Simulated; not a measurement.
This concerns the formation energy of Y2CF2 (P-3m1) from the elements. Reaction: C (graphite) + 2 Y (hcp) + F2 (gas) → Y2CF2 (P-3m1). A negative value means that the right-hand side lies lower. The value is per atom of the solid.

Y2CF2 (P-3m1), 5 atoms in the cell; this is a structure built by hand that this text hasn't matched to a measured one, k-point mesh 12×12×6 on the run's own vectors.
```yaml
crystal:
  lattice:
    - [3.64058, 0.00000, 0.00000]
    - [-1.82029, 3.15284, 0.00000]
    - [0.00000, 0.00000, 6.39166]
  atoms:
    - { symbol: C, position: [0.00000, 0.00000, 0.00000] }
    - { symbol: Y, position: [0.33333, 0.66667, 0.21138] }
    - { symbol: Y, position: [0.66667, 0.33333, 0.78862] }
    - { symbol: F, position: [0.66667, 0.33333, 0.38439] }
    - { symbol: F, position: [0.33333, 0.66667, 0.61561] }
```

C (graphite, P6₃/mmc), 4 atoms in the cell, k-point mesh 18×18×6 on the run's own vectors. Conventional cell: a = b = 2.465 Å, c = 6.742 Å, α = β = 90.00°, γ = 120.00°.

Y (hcp, P6₃/mmc), 2 atoms in the cell, k-point mesh 24×24×10 on the run's own vectors. Conventional cell: a = 3.601 Å, b = 3.601 Å, c = 5.623 Å, α = 90.00°, β = 90.00°, γ = 120.00°.

An isolated F2 molecule (singlet) in a box of 11 × 11 × 13 Å.

All numbers come from an electronic-structure code, plane waves with PAW, the program's default PAW set, cutoff 420 eV, 500 eV for r2SCAN. The structures are at rest with PBE+D3(BJ); other levels are single points on them. HSE06 runs on coarser k-point meshes, mended by the PBE difference between the two meshes. Some cells are metallic or hold partly filled levels, where a hybrid on a coarse mesh is less sure. Neutral cells; Fermi-Dirac smearing of at most 0.10 eV in the solids, energies taken to zero width. The lattices are those relaxed with PBE+D3(BJ), so at other levels the solids can be strained, which adds to the spread. A dispersion term (D3(BJ), or D4 for r2SCAN) was computed beside these levels and is taken off wherever the name lacks it. No zero-point or thermal terms. The structures are the rest points that the relaxations reached, not proven lowest.

**Question.** What is the computed value (r2SCAN+D4)?

**Answer.** -2.75 eV/atom, for C (graphite) + 2 Y (hcp) + F2 (gas) → Y2CF2 (P-3m1).

**Question.** How does the value move with the functional?

**Answer.** 
```tsv
Level	value (eV/atom)	less r2SCAN+D4
PBE	-2.43	0.32
PBE+D3(BJ)	-2.48	0.27
HSE06	-2.62	0.13
```

The levels shown span 0.32 eV/atom, from r2SCAN+D4 (-2.75) to PBE (-2.43).
